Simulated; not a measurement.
## PbTe in the rock salt structure (space group Fm-3m, No. 225)

PbTe has the cubic space group Fm-3m (No. 225), the rock salt structure, Pearson symbol cF8. Lattice parameters: a = 6.442 Å, b = 6.442 Å, c = 6.442 Å, α = 90.00°, β = 90.00°, γ = 90.00°. Te on 4a has 6 Pb at 3.221 Å (octahedral). Pb on 4b is coordinated by 6 Te at 3.221 Å (octahedral). (Neighbours: up to the widest gap in distance over summed covalent radii, below 1.35, at either atom; cation-cation and far metal-metal contacts left out.)
(The calculation used a cell of 2 atoms; values per cell refer to that cell.)

The values are results of PBEsol (PAW; 420 eV plane waves; no SOC), earlier PAW set, not measurements. Settings: 9×9×9 k-points, 0.05 eV Fermi–Dirac smearing.

```json
{
 "volume_per_atom": "33.42 Å³",
 "density": "8.32 g/cm³",
 "band_gap": "0.65 eV, direct at L",
 "electron_mass": "0.26 mₑ along k, 0.098 mₑ across",
 "hole_mass": "0.38 mₑ along k, 0.073 mₑ across",
 "Lowest conduction-band minima along symmetry lines, above the VBM (those away from L may be saddle points in the full zone)": "L along ⟨111⟩ 0.65 eV; a point along ⟨110⟩, about 0.6 Å⁻¹ from Γ 1.25 eV; a point along ⟨100⟩, about 0.3 Å⁻¹ from Γ 1.71 eV",
 "total_energy": "-9329.750 eV/atom (σ→0; compares only within this code and set-up)"
}
```

Spin-orbit coupling, missing from the scalar runs, can matter with Pb and Te. Masses are band curvatures over ±0.01 Å⁻¹ around the edge. Along k means along the line from Γ to the band edge. Stability against distortions was not tested.
